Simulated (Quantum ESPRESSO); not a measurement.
Several settings converged on a (111) slab of Pd (cut from a parent of space group no. 225; 3 atoms in the cell)

```
CELL_PARAMETERS angstrom
      2.75890     0.00000     0.00000
      1.37945     2.38928     0.00000
      0.00000     0.00000    18.50530
ATOMIC_POSITIONS crystal
  Pd 0.33333 0.33333 0.37827
  Pd 0.66667 0.66667 0.50000
  Pd 0.00000 0.00000 0.62173
```

Base method: PBE, SSSP 1.1.2 efficiency (PBE) pseudopotentials (plane waves; Quantum ESPRESSO).

Base settings: ecutwfc = 60 Ry; occupations = smearing; smearing = fermi-dirac; degauss = 0.0073499 Ry; potentials = {Pd: Pd_ONCV_PBE-1.0.oncvpsp.upf}; K_POINTS = automatic 6 6 1 0 0 0; conv_thr = 1e-09 Ry; mixing_beta = 0.2.

The count of work is k-points × plane waves × bands × iterations; it is no time. Core times come from one kind of shared machine, to one figure; runs under 30 s give none.

**The vacuum**

The mesh stays at the base's, so the ladder's end is converged at best in this setting alone.

Only quantities that move along the ladder and can be compared are tabulated.

```csv
vacuum between outermost atoms (Å),free energy less the last step's (meV/atom),largest difference of a force vector from the last step's (eV/Å),count of work / last,core time / last (rough)
3.0,-250.06,0.959,0.20,–
4.0,-45.46,0.249,0.23,–
5.0,-7.30,0.042,0.28,–
6.0,-1.15,0.008,0.30,–
7.0,-0.15,0.001,0.33,–
8.0,-0.03,0.001,0.36,–
10.0,0.00,0.000,0.42,–
12.0,0.00,0.000,0.48,–
14.0,-0.01,0.000,0.54,0.5
17.0,-0.01,0.000,0.62,0.6
20.0,0.00,0.000,0.71,0.6
25.0,0.00,0.000,0.85,0.9
30.0,0.00,0.000,1.0,1
```

Smallest vacuum between outermost atoms (Å) that holds the free energy within 1 meV/atom of the last step, with all finer ones: 7.0, at 0.33 of the last step's count of work; the step before is off by 1.2 meV/atom.

Smallest vacuum between outermost atoms (Å) that holds the forces within 0.02 eV/Å of the last step, with all finer ones: 6.0, at 0.30 of the last step's count of work; the step before is off by 0.042 eV/Å.

**The k-point mesh**

Only quantities that move along the ladder and can be compared are tabulated.

```tsv
K_POINTS	free energy less the last step's (meV/atom)	largest difference of a force vector from the last step's (eV/Å)	count of work / last	core time / last (rough)
automatic 3 3 1 0 0 0	438.04	0.871	0.027	–
automatic 4 4 1 0 0 0	-95.47	0.231	0.033	–
automatic 5 5 1 0 0 0	49.43	0.025	0.039	–
automatic 6 6 1 0 0 0	-2.93	0.069	0.054	0.07
automatic 7 7 1 0 0 0	-10.22	0.037	0.062	0.09
automatic 9 9 1 0 0 0	-4.35	0.019	0.087	0.2
automatic 10 10 1 0 0 0	-3.52	0.006	0.11	0.1
automatic 12 12 1 0 0 0	-2.59	0.010	0.15	0.1
automatic 14 14 1 0 0 0	1.92	0.004	0.19	0.2
automatic 16 16 1 0 0 0	0.34	0.005	0.25	0.4
automatic 19 19 1 0 0 0	0.36	0.002	0.33	0.4
automatic 22 22 1 0 0 0	0.17	0.000	0.43	0.4
automatic 26 26 1 0 0 0	-0.06	0.000	0.54	0.9
automatic 30 30 1 0 0 0	0.00	0.000	0.76	0.8
automatic 35 35 1 0 0 0	0.00	0.000	1.0	1
```

Coarsest K_POINTS that holds the free energy within 1 meV/atom of the last step, with all finer ones: automatic 16 16 1 0 0 0, at 0.25 of the last step's count of work and about 0.4 of the last step's time; the step before is off by 1.9 meV/atom.

**The plane-wave cutoff**

The mesh stays at the base's, so the ladder's end is converged at best in this setting alone.

Only quantities that move along the ladder and can be compared are tabulated.

| ecutwfc | free energy less the last step's (meV/atom) | largest difference of a force vector from the last step's (eV/Å) | count of work / last | core time / last (rough) |
|---|---|---|---|---|
| 30 Ry | 2805.45 | 0.089 | 0.13 | – |
| 36 Ry | 408.61 | 0.029 | 0.17 | – |
| 42 Ry | 38.33 | 0.002 | 0.21 | – |
| 51 Ry | 14.14 | 0.000 | 0.28 | – |
| 60 Ry | 8.78 | 0.000 | 0.36 | 0.2 |
| 72 Ry | 6.73 | 0.001 | 0.47 | 0.3 |
| 90 Ry | 1.00 | 0.000 | 0.65 | 0.3 |
| 120 Ry | 0.00 | 0.000 | 1.0 | 1 |

Coarsest ecutwfc that holds the forces within 0.005 eV/Å of the last step, with all finer ones: 42 Ry, at 0.21 of the last step's count of work; the step before is off by 0.029 eV/Å.

Coarsest ecutwfc that holds the free energy within 5 meV/atom of the last step, with all finer ones: 90 Ry, at about 0.3 of the last step's time; the step before is off by 6.7 meV/atom.

On the base run: the starting cell has typed, rounded lattice constants, without a prior relaxation at this level. The slab is cut from that crystal, and its faces are unrelaxed. Its lattice was rescaled by up to half a per cent. Spin polarisation is off. Without a gap this mesh is coarse (it stands for a supercell whose shortest in-plane vector is 17 Å).
